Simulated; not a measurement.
Consider the energy of one form of BaTiO3 over another. The value is E(A) − E(B), in meV per atom.

A: BaTiO3 (R3m), 5 atoms in the cell; spin state with r2SCAN: run without spin, k-point mesh 8×8×8 on the run's own vectors.
```xyz
5
Lattice="2.8399 1.6396 2.3316 -2.8399 1.6396 2.3316 0.0000 -3.2793 2.3316" Properties=species:S:1:pos:R:3 pbc="T T T"
Ba     0.0000     0.0000     6.9860
Ti     0.0000     0.0000     3.3944
O      0.0000     1.6082     2.4364
O      1.3927    -0.8041     2.4364
O     -1.3927    -0.8041     2.4364
```

B: BaTiO3 (Amm2), 5 atoms in the cell; spin state with r2SCAN: run without spin, k-point mesh 8×8×8 on the run's own vectors.
```cif
data_BaO3Ti
_chemical_formula_sum 'Ba1 Ti1 O3'
_space_group_name_H-M_alt 'P 1'
_space_group_IT_number 1
_cell_length_a 3.96359
_cell_length_b 4.05298
_cell_length_c 4.05298
_cell_angle_alpha 90.324
_cell_angle_beta 90.000
_cell_angle_gamma 90.000
loop_
_space_group_symop_operation_xyz
  'x, y, z'
loop_
_atom_site_label
_atom_site_type_symbol
_atom_site_fract_x
_atom_site_fract_y
_atom_site_fract_z
_atom_site_occupancy
Ba1 Ba 0.00000 0.00499 0.99501 1
Ti1 Ti 0.50000 0.52053 0.47947 1
O1 O 0.50000 0.97675 0.50934 1
O2 O 0.50000 0.49066 0.02325 1
O3 O 0.00000 0.48696 0.51304 1
```

All numbers come from an electronic-structure code, plane waves with PAW, the program's default PAW set, cutoff 420 eV for HSE06 and 500 eV for r2SCAN. The structures are at rest with r2SCAN; other levels are single points on them. HSE06 runs on coarser k-point meshes, mended by the r2SCAN difference between the two meshes. Neutral cells; Fermi-Dirac smearing of at most 0.05 eV in the solids, energies taken to zero width. The lattices are those relaxed with r2SCAN, so at other levels the solids can be strained. A dispersion term (D3(BJ), or D4 for r2SCAN) was computed beside these levels and is taken off wherever the name lacks it. No zero-point or thermal terms. The structures are the rest points that the relaxations reached, not proven lowest. The runs are scalar-relativistic, without spin-orbit coupling.

Task: Predict the value from HSE06.

Result: 0 meV/atom for A less B, too close to call.
